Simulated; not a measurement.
Step by step: formation energy of Si_Al in Al (fcc, Fm-3m)

This concerns the formation energy of Si_Al in Al (fcc, Fm-3m). Reaction: Si (diamond) + 63 Al (fcc) → cell A.

A: a supercell of 64 sites of Al (fcc, Fm-3m) with Si on an Al site (12 Al at 2.84 Å); spin state with PBE: run without spin.

The program with PAW potentials; structures come from PBE relaxations, nuclei static, no net charge. The program runs with its PAW set soft_1. Other levels take these structures. The lattices are those relaxed with PBE, so at other levels the solids can be strained. Larger cells are relaxed from a start prepared with the learned potential CHGNet, on a coarser mesh till forces fall under 0.03 eV/Å, which some starts already meet. A dispersion term (D3(BJ), or D4 for r2SCAN) was computed beside these levels and is taken off wherever the name lacks it. Space groups of crystals are read within 0.01 Å. Mesh and cell size may move defect energies by 0.1 eV or more. Cell A has symmetry Fm-3m within 0.02 Å and got no random move, so less symmetric positions, which may lie lower, weren't tried.

Total energies of the cells in eV, at zero smearing width. They compare only within one column; the weights balance every element.

```
cell          atoms  weight        r2SCAN
------------  -----  ------  ------------
A: Al:Si_Al      64      +1  -34684.33840
Si (diamond)      2    −1/2   -1278.12992
Al (fcc)         64  −63/64  -34586.38514
```

r2SCAN: (-34684.33840) − 1/2 × (-1278.12992) − 63/64 × (-34586.38514) = 0.699 eV.

What follows from the r2SCAN value: With the reservoirs of the reaction as written, and without entropy terms or charged states, the share of sites that hold the defect in equilibrium is exp(−0.70 eV/k_BT) = 3.0×10^-4 at 1000 K. This is a formal figure for the solid, since aluminium is already molten at that temperature.
